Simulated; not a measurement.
Take Rh in the fcc (Cu type) structure (space group Fm-3m, No. 225; a = 3.832 Å; relaxed with 0.1 eV smearing) as the base. Axes: x, y, z lie along the cube axes.

Computed with PBE, no spin-orbit coupling.

Perturbation: tensile biaxial strain of 1.25 % in the plane normal to [111], as in epitaxy on a mismatched substrate; the out-of-plane cell vector and the atoms relax.

Q: Predict the new out-of-plane strain and energy relative to the base.

A: The out-of-plane strain comes out as -0.66 %; the energy rises by 7.3 meV/atom.

No phonon test of stability was made. The final runs are not spin-polarised.
